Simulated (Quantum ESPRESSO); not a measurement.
# A short convergence ladder for CaF₂ (Fm-3m, 3 atoms in the cell)

```
CELL_PARAMETERS angstrom
     -2.74365     0.00000     2.74365
      0.00000     2.74365     2.74365
     -2.74365     2.74365     0.00000
ATOMIC_POSITIONS crystal
  Ca 0.00000 0.00000 0.00000
  F  0.25000 0.25000 0.25000
  F  0.75000 0.75000 0.75000
```

Base method: PBE, GBRV 1.5 ultrasoft (PBE) pseudopotentials (plane waves; Quantum ESPRESSO).

Base settings: ecutwfc = 40 Ry; ecutrho = 200 Ry; occupations = smearing; smearing = fd; degauss = 0.00147 Ry; potentials = {Ca: ca_pbe_v1.uspp.F.UPF, F: f_pbe_v1.4.uspp.F.UPF}; K_POINTS = automatic 8 8 8 0 0 0; conv_thr = 1e-09 Ry; mixing_beta = 0.7.

The count of work is k-points × plane waves × bands × iterations; it is no time. Core times come from one kind of shared machine, to one figure; runs under 30 s give none.

**The size of the supercell around a displaced atom**

On CaF₂ (Fm-3m, 6 atoms in the cell), and larger cells.

Steps: 2 x 1 x 1 supercell, one Ca atom moved by 0.02 angstrom along z; 2 x 2 x 1 supercell, one Ca atom moved by 0.02 angstrom along z; and so on, with the mesh thinned in proportion.

Only quantities that move along the ladder and can be compared are tabulated.

```csv
atoms,largest change of a force by the displacement (eV/Å),count of work / last,core time / last (rough)
6,0.1211,0.28,0.2
12,0.1640,0.46,0.3
24,0.1442,1.0,1
```

Smallest size that holds the largest change of a force by the displacement within 0.005 eV/Å: not settled: the last two steps still differ by 0.020 eV/Å, over half the tolerance, so the ladder does not show it.

On the base run: the starting cell has typed, rounded lattice constants, without a prior relaxation at this level. Its lattice was rescaled by up to half a per cent.

Geometry of the run shown, against that cell: 2 x 2 x 2 supercell, one Ca atom moved by 0.02 angstrom along z.
